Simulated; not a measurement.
Surface energy of the (110) surface of bcc Nb in its 1x1 cell, outermost plane spacing 2.34 Å in the ideal cut, worked from total energies, which count from the potentials' own zero.

Calculation: PBE (plane waves to 420 eV, PAW).

Set-up: 10 atoms, 21.1 Å thick at the start; mesh 14x14x1; 0.1 eV smearing; dipole correction on; all atoms relaxed; symmetry of the start imposed; no spin, no spin-orbit, no U.

| quantity | value |
|---|---|
| slab, Nb10 | -45520.8153 eV |
| bulk cell, Nb, on the slab's in-plane mesh | -4552.2823 eV |
| area of one face | 7.751 Å² |

Question: What surface energy follows, as the mean over the slab's two faces?

Answer: the slab holds N = 10 bulk cells, so E(slab) − N·E(bulk) = 2.008 eV. Divided by 2A = 15.50 Å² this is 129.5 meV/Å², and with 1 eV/Å² = 16.02 J/m², γ = 2.08 J/m².
